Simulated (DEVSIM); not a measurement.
Structure: TaN/Ta2O5/n-In0.53Ga0.47As capacitor, at 250 K.

```
layer (left to right)        material  thickness (nm)  Nd (cm⁻³)
---------------------  --------------  --------------  ---------
1                               Ta2O5            5.70          -
2                      In0.53Ga0.47As           10000     3.2e15
```

Metal gate on the left, work function 4.4 eV. Fixed charge at the semiconductor interface -1.7e10 cm⁻² (in units of +e); no interface traps.

The device is made up for the run: typed textbook-type constants, with dimensions and the other settings drawn at random. Values at 300 K; Nc and Nv go as T^1.5, mobilities as T to minus their exponent, the gap by Varshni's rule with the affinity fixed.

| parameter | Ta2O5 | In0.53Ga0.47As |
|---|---|---|
| gap (eV) | 4.4 | 0.74 |
| affinity (eV) | 3.3 | 4.51 |
| permittivity | 24 | 13.9 |
| Nc (cm⁻³) | - | 2.1e17 |
| Nv (cm⁻³) | - | 7.7e18 |
| Varshni α (eV/K) | - | 0.00035 |
| Varshni β (K) | - | 190 |

Model (solved in DEVSIM): 1D Poisson equation in equilibrium, Boltzmann statistics, complete ionisation; no quantum confinement or tunnelling. Metal contacts follow the ideal Schottky-Mott rule: no Fermi-level pinning, no interface dipoles.

The substrate doping was swept, all else fixed.

| substrate doping (cm^-3) | threshold voltage (band bending 2φF) (V) | flat-band voltage (V) | minimum of the low-frequency capacitance (μF/cm²) |
|---|---|---|---|
| 1.6e14 | -0.64 | -0.26 | 0.00777 |
| 3.2e14 | -0.65 | -0.24 | 0.0104 |
| 6.4e14 | -0.67 | -0.23 | 0.0139 |
| 1.6e15 | -0.69 | -0.21 | 0.0210 |
| 3.2e15 | -0.71 | -0.19 | 0.0286 |
| 6.4e15 | -0.73 | -0.18 | 0.0385 |

From the first row to the last the threshold voltage (band bending 2φF) goes from -0.64 to -0.73. From the first row to the last the flat-band voltage goes from -0.26 to -0.18.
